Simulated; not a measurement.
Relaxation of the outer planes of the (111) surface of ScAl3 in its 1x1 cell (cut with top plane 3 Al + Sc, bottom plane 3 Al + Sc), outermost plane spacing 2.37 Å in the ideal cut.

Method: PBE (plane waves to 420 eV, PAW).

Set-up: 24 atoms, Al18Sc6, 11.9 Å thick at the start; mesh 8x8x1; 0.1 eV smearing; dipole correction on; all atoms relaxed; start symmetry kept, larger cells not searched; no spin, no spin-orbit, no U.

| plane | atoms | bulk spacing to the next (Å) | relaxed spacing (Å) | change (%) | rumpling (Å) |
|---|---|---|---|---|---|
| 1 | 3 Al + Sc | 2.371 | 2.444 | 3.1 | 0.18 (Al outermost) |
| 2 | 3 Al + Sc | 2.371 | 2.399 | 1.2 | 0.07 (Al outermost) |
